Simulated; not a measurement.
P on the Nb site in bcc Nb (start: the Nb site; 54-site cell, 4×4×4 shifted sampling), impurity bounded by its compound with the host (Δμ(Nb) = 0.00 eV, Δμ(P) = -2.08 eV, bounded by NbP (I4_1md); only phases computed here count, gases as isolated molecules at 0 K). Method: PBE, PAW (plane waves to 420 eV). In charge state 0 (not spin-polarised) the formation energy is 1.04 eV. The crystal has 5.51 × 10^22 Nb sites per cm³.

Estimate the equilibrium concentration at 1100 K in the dilute limit, leaving out vibrational entropy and degeneracy.

kT = 0.0948 eV; c = N exp(−E_f / kT) = 5.51 × 10^22 × exp(−11.0) ≈ 9 × 10^17 cm^-3. An error of 0.2 eV in E_f moves this by a factor of 8.
